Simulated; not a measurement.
**Mo, alloy series**

Take Mo in the bcc (W type) structure (space group Im-3m, No. 229) as the base.

```
CELL_PARAMETERS angstrom
     -1.58038     1.58038     1.58038
      1.58038    -1.58038     1.58038
      1.58038     1.58038    -1.58038
ATOMIC_POSITIONS crystal
  Mo 0.00000 0.00000 0.00000
```

The other end (x = 1) is W in the bcc (W type) structure (space group Im-3m, No. 229): 16.13 Å³/atom, gap zero.

W replaces a fraction x of Mo; each row is one arrangement (x, atoms in the cell, starting space group or random), fully relaxed.

All numbers come from Kohn–Sham DFT with the PBE functional, run with PAW and 420 eV plane waves, without spin-orbit coupling, earlier PAW set.

| W fraction x | volume per atom (Å³/atom) |
|---|---|
| 0 | 15.789 |
| 0.25 (Immm, 4 atoms) | 15.876 |
| 0.25 (Cmmm, 4 atoms) | 15.880 |
| 0.25 (R-3m, 4 atoms) | 15.882 |
| 0.333 (P-3m1, 3 atoms) | 15.905 |
| 0.5 (Pm-3m, 2 atoms) | 15.950 |
| 0.5 (Fd-3m, 4 atoms) | 15.973 |
| 0.75 (Cmmm, 4 atoms) | ? |
| 1 | 16.134 |

Fit V(x) = (1 − x) V(0) + x V(1) − b x(1 − x) with the ends held (b = 0 is Vegard's rule) to the rows shown and predict the withheld row.

Least squares on the printed values gives b = -0.01 Å³/atom, against 16.048 Å³/atom from the straight line alone (largest residual 0.014 Å³/atom); this predicts 16.049 Å³/atom, and the run gives 16.058 Å³/atom, 0.009 higher.

These are small ordered cells, not random alloys; other orderings at the same x differ. Stability against distortions was not tested. The final runs are not spin-polarised.
